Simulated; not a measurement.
Mg2Si under load (space group Fm-3m), r2SCAN with spin-orbit coupling, rigid bands. Condition of this run: hydrostatic pressure 5 GPa (the target of the relaxation). Band gap 0.35 eV, N_c = 1.19e19 cm⁻³ and N_v = 5.21e19 cm⁻³ at 300 K, conductivity masses of 0.266 mₑ (electrons) and 0.420 mₑ (holes). Take k_BT = 0.02585 eV.

**Question.** What built-in voltage has an abrupt junction with N_A = 1e17 and N_D = 1e18 cm⁻³, all dopants ionised?

**Answer.** V_bi = E_g/e − (k_BT/e) ln(N_c N_v/(N_A N_D)) = 0.35 − 0.02585 × 8.73 = 0.12 V, for the computed gap.

**Question.** Find the intrinsic carrier density and the intrinsic Fermi level.

**Answer.** n_i = √(N_c N_v) exp(−E_g/2k_BT) = 2.49e19 × exp(−6.77) = 2.9e16 cm⁻³. The level lies (k_BT/2) ln(N_v/N_c) = 19 meV from mid-gap (positive towards the conduction band). Each 0.1 eV added to the gap lowers n_i by a factor of 6.9.

**Question.** What thermal injection velocity √(2k_BT/πm) limits a ballistic channel?

**Answer.** 1.04e7 cm/s for electrons and 8.30e6 cm/s for holes, a ratio of √(m_h/m_e) = 1.26, for dilute carriers.

Rigid bands with the computed gap; masses take one relaxation time for all states.
